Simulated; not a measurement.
An input (Kohn–Sham DFT with the PBEsol functional, run with PAW and 420 eV plane waves, scalar-relativistic without spin-orbit coupling):

Input:
```yaml
crystal:
  lattice:
    - [0, 2.0669697808, 4.2870892934]
    - [2.0661450642, 0, 4.2870892934]
    - [2.0661450642, 2.0669697808, 0]
  atoms:
    - { symbol: Al, position: [0, 0, 0] }
    - { symbol: Cr, position: [0.6847508886, 0.6847508886, 0.3152491114] }
    - { symbol: Cr, position: [0.3152491114, 0.3152491114, 0.6847508886] }
basis: { ecutwfc: 420, ecutrho_ratio: 4, xc_grid: 2, fft_grid_basis: typed }
kpoints: { mp_grid: { grid: [15, 15, 15] } }
hamiltonian:
  xc: pbesol
  dispersion: none
  pseudopotentials: { kind: paw }
scf: { occupations: { method: fermi_dirac, width: 0.05 }, convergence: { dr2_threshold: 0.0000000003 } }
output: { forces: true, stress: true }
checkpoint: { write: state.ck, write_every: 1000 }
```

Which symmetry and how many k-points will the program report, and about how many plane waves at Γ?

Space group Fmmm (ITA 69) with 8 operations, k-points 512 of 3375, and 699 plane waves at Γ.

Whether these cells are dynamically stable was not tested. Starting moments died away, wholly or in part, for ↑↓↓↑ start, q = (0, 0, 1/2), 6 atoms; another magnetic solution may exist. All final runs are without spin polarisation. The cell was made from AlCr2 (space group I4/mmm, No. 139; non-magnetic; a cell from a computed database, its experimental status unchecked) by this change: ↑↓↓↑ start, q = (0, 0, 1/2), 6 atoms.
